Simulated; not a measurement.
# (Co,Rh)Si: Co$_{7}$RhSi$_{8}$

A 16-atom cell of (Co,Rh)Si started in the FeSi (B20) type structure, site fractions Co 0.875, Rh 0.125, short-range order -0.14 in the first shell of the mixed sites (0 is random, a negative value favours unlike neighbours), space group R3 at the end, an ordered arrangement that its symmetry holds.

The mixing enthalpy is taken against the end members in the FeSi (B20) type type (which need not be the stable form of CoSi and RhSi), relaxed in the same cell and mesh.

Computed with PBE (plane waves to 420 eV, PAW). Scalar-relativistic, without spin–orbit coupling; the runs are not spin-polarised. Its k-point mesh 7×6×6, Fermi–Dirac width 0.05 eV.

The volume per atom is 11.19 Å³, the Co–Si bonds is 2.390 Å on average, from 2.304 to 2.495 (49) and the Rh–Si bonds is 2.449 Å on average, from 2.398 to 2.512 (7). The mixing enthalpy per site of the mixed sublattice is 33 meV and the departure of the mean lattice parameter from Vegard's line is +0.2 %.

```yaml
crystal:
  lattice:
    - [4.46720, 0.00001, 4.46718]
    - [-0.01240, 4.47959, 4.47959]
    - [0.00001, -4.46716, 4.46717]
  atoms:
    - { symbol: Co, position: [0.85523, 0.07558, 0.42782] }
    - { symbol: Co, position: [0.85459, 0.57210, 0.92459] }
    - { symbol: Co, position: [0.64473, 0.28291, 0.92763] }
    - { symbol: Rh, position: [0.64447, 0.78329, 0.42776] }
    - { symbol: Co, position: [0.35249, 0.57210, 0.72083] }
    - { symbol: Co, position: [0.35224, 0.07558, 0.21695] }
    - { symbol: Co, position: [0.14136, 0.07559, 0.93082] }
    - { symbol: Co, position: [0.14873, 0.57210, 0.42668] }
    - { symbol: Si, position: [0.16671, 0.41414, 0.07042] }
    - { symbol: Si, position: [0.14708, 0.92170, 0.58228] }
    - { symbol: Si, position: [0.33584, 0.24625, 0.58208] }
    - { symbol: Si, position: [0.34201, 0.73698, 0.07900] }
    - { symbol: Si, position: [0.66058, 0.92170, 0.77064] }
    - { symbol: Si, position: [0.65627, 0.41414, 0.26288] }
    - { symbol: Si, position: [0.84874, 0.41414, 0.58085] }
    - { symbol: Si, position: [0.84894, 0.92170, 0.06878] }
```
